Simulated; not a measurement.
Start from GaN in the wurtzite structure (space group P6_3mc, No. 186; a = 3.183 Å, c = 5.185 Å).

The other end (x = 1) is InN in the wurtzite structure (space group P6_3mc, No. 186): 15.47 Å³/atom, gap zero.

Level of theory: Kohn–Sham DFT with the PBEsol functional, run with PAW and 420 eV plane waves, no spin-orbit coupling.

For the base:

- Band gap: 1.88 eV

Perturbation: a fraction x = 0.75 of the Ga sites is given to In, ordered in a cell of 8 atoms (starting symmetry Cm) and fully relaxed.

Tabulated Pauling electronegativity and covalent radius: Ga 1.81, 1.22 Å; In 1.78, 1.42 Å.

Starting cell:

```xyz
8
Lattice="-3.4471 0.0000 0.0000 0.0000 -5.9706 0.0000 1.7236 2.9853 5.6163" Properties=species:S:1:pos:R:3 pbc="T T T"
In    -1.7236    -4.9755     0.0051
In     0.0000    -1.9902     0.0051
In     0.0000    -3.9804     2.8133
Ga    -1.7236    -0.9951     2.8133
N     -1.7236     0.9951     3.5062
N      0.0000    -1.9902     3.5062
N      0.0000    -3.9804     0.6981
N     -1.7236    -0.9951     0.6981
```

Q: Predict the new deviation of the volume from the linear, mean first-shell distances and band gap.

A: The deviation of the volume from the linear (Vegard-type) interpolation amounts to -0.4 %; the mean first-shell distances comes out as Ga–N 2.000 Å (shortest bond in the end compound 1.946 Å), In–N 2.145 Å (shortest bond in the end compound 2.156 Å); the band gap changes from 1.88 eV to zero.

Each cell is one ordered arrangement of few atoms, which overstates ordering effects compared with a random alloy. No phonon test of stability was made. The final runs are not spin-polarised. PBEsol underestimates band gaps: real InN and its alloys with GaN are semiconductors, so the zero gaps of In3GaN4 and InN are a failure of the functional.
